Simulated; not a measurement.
Input and output of a self-consistent single point for BiN (P1, 4 atoms in the cell) (unnamed code).

Computed with HSE06, default PAW files made with PBE (plane waves; the unnamed code).

```yaml
crystal:
  lattice:
    - [3.69428, 0.00000, 0.00000]
    - [0.00000, 5.43684, 0.00000]
    - [-0.35363, 0.00000, 3.72550]
  atoms:
    - { symbol: Bi, position: [0.72807, 0.03039, 0.28637] }
    - { symbol: Bi, position: [0.26977, 0.53739, 0.71728] }
    - { symbol: N, position: [0.67472, 0.46571, 0.31304] }
    - { symbol: N, position: [0.32744, 0.95276, 0.68330] }
```

Reference input (self-consistent single point, DFT, HSE06, plane waves, default PAW files made with PBE): basis.ecutwfc = 420 eV; kpoints.mp_grid.grid = 4 3 4; hamiltonian.xc = hse06; hamiltonian.pseudopotentials = {kind: paw} (the program's default PAW files); scf.occupations.method = fixed. This run's input differs from it in these lines:

Unnamed-code input:
```diff
@@ -11,3 +11,3 @@
 basis:
-  ecutwfc: 420.0
+  ecutwfc: 335.0
 kpoints:
```

Output, abridged:

```
   [... inner SCF lines left out ...]
SCF 1 stopped early in 5 iterations: F = -25558.107348 eV  dr2 = 1.42e-5
Functional: x = pbe(κ = 0.804, μ = 0.2195149727645171) + 0.25 (exact − pbe) at short range (hse, ω = 0.20786987370883472 Å⁻¹), c = pbe(β = 0.06672455060314922); HSE06 as pw.x's `hse` composes it (authors' and Libxc's form: `xc: wpbeh`)
Exchange kernel: α = 0.2500, screened, ω = 0.2079 Å⁻¹, Wigner–Seitz truncation, v(0) = 1029.8353 eV·Å³, q-mesh 4×3×4, nearest image of the exchange supercell L = 14.78 Å, pair-density grid 20×25×20, without the augmentation charges, whose exchange [...]
SCF 2 stopped early in 7 iterations: F = -25564.591411 eV  dr2 = 2.92e-6
hybrid outer 1: dexx = +1.732e-2 eV, tail = 4.64e-5 eV
Exchange kernel: α = 0.2500, screened, ω = 0.2079 Å⁻¹, Wigner–Seitz truncation, v(0) = 1029.8353 eV·Å³, q-mesh 4×3×4, nearest image of the exchange supercell L = 14.78 Å, pair-density grid 20×25×20, without the augmentation charges, whose exchange [...]
SCF 3 converged in 7 iterations: F = -25564.591127 eV  dr2 = 1.17e-9
hybrid outer 2: dexx = +1.964e-6 eV, tail = 1.61e-8 eV, Δε = 2.13e-3 eV (about 4.92e-5 eV left of the loop's levels), ΔF = 6.17e-3 eV/Å (tail 6.12e-4)
hybrid SCF converged: 2 outer / 14 inner (+5 warm-up), last move |dexx| = 1.96e-6 eV, tail = 1.61e-8 eV
Stability not checked (fock_operator)
Free energy (F): -25564.591127 eV
Frozen-core exchange: fock
Internal energy: -25564.591127 eV  (E = F + TS)
E sigma→0 (E₀):  -25564.591127 eV
Fermi energy:    10.826192 eV
--- Forces (eV/Å), atoms counted from 1 ---
  atom   1  Bi    -0.24014187     0.71367974     0.03216062
  atom   2  Bi     0.38247268     0.16778718    -0.17880639
  atom   3  N     -0.14481207    -0.70317768     0.26438717
  atom   4  N      0.00249728    -0.17834894    -0.11776082
--- Stress (GPa, compression-positive) ---
       -2.522743      -0.072946       0.255463
       -0.072945      -6.820334       0.123073
        0.255463       0.123074      -3.352893
  P = ⅓ Tr σ = -4.2320 GPa (-42.320 kbar)
  The stress holds the Pulay correction. Without it, at fixed plane waves, as pw.x and ABINIT print it: P = -7.2644 GPa
```

The run converged, with 19 iterations in all over 3 SCF loops. Against the reference run the free energy goes up by 44.1 meV/atom, the pressure hardly changes (-4.26 to -4.23 GPa), the largest force goes from 0.777 to 0.765 eV/Å and the gap on the mesh hardly changes (1.202 to 1.199 eV).

The starting cell comes from a database of computed structures (which also holds hypothetical and non-ambient phases and stackings), without a prior relaxation at this level. Its atoms were displaced at random from the sites of space group no. 4. Spin-orbit coupling is off. The unnamed code's pressure includes its estimate of the finite-basis (Pulay) stress. Without the estimate this run gives -7.26 GPa. The cutoff lies below the one recommended for these files.

Cost on one core of a shared machine: roughly 40 s.
